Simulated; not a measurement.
Point defect C vacancy + C vacancy + Zn interstitial in diamond

Computed with PBE, PAW (plane waves to 420 eV). The supercell holds 216 host sites (3×3×3 repeats of the unit cell), with a 2×2×2 shifted k-point sampling for the final energies. Site at the start: a built cluster, 1.5 Å across. Energies of charged states are corrected for periodic images (point charge plus alignment at distant sites). Dielectric constants: PBE linear response of the host. Host gap at this level: 4.13 eV. A cell of this size leaves errors of a few tenths of an eV. PBE underestimates the host's gap, which shifts levels and can delocalise carriers. Spin–orbit coupling is left out. Each state is the lowest found from its start.

Formation energies E_f are given with the Fermi level at the valence-band maximum. Chemical conditions: host crystal and elements as references (Δμ(C) = 0.14 eV, Δμ(Zn) = 0.00 eV; Zn taken from its element, since no compound that bounds it was computed at this level; only phases computed here count, gases as isolated molecules at 0 K). Reference phases: C: graphite, Zn: hcp Zn.

In every relaxed state Zn sits midway between the two emptied neighbouring sites, 0.77 Å from each, with six C neighbours at 2.03 to 2.04 Å: the split-vacancy form. The carbon atoms stay near their lattice sites.

```tsv
charge	moment (μB)	point group	largest move off a lattice site (Å)	image correction with alignment (eV)	E_f, host crystal and elements as references (eV)	above the lowest spin state (eV)
+1*	quenched	D3d	0.12	–	–	0.00
0	0.0	D3d	0.12	0.00	7.23	0.00
0	not spin-polarised	D3d	0.12	0.00	7.23	0.00
−1†	1.0	–	0.12	0.31	–	0.00
```

* At this level the carrier isn't localised at the defect: at charge +1 holes occupy the valence band. Such a state is shallow or no state of the defect, and this cell gives it no level.

† Not settled in this cell, so no level is given: charge −1: a level filled in part.

Point groups are those of the whole cell at tolerances of 0.03 and 0.1 Å ("near" where only the looser one holds); none is given for unsettled states.

Starting moments that weren't kept: charge +1 began with 1 μB and ended with 0.0; charge 0 began with 2 μB and ended with 0.0.
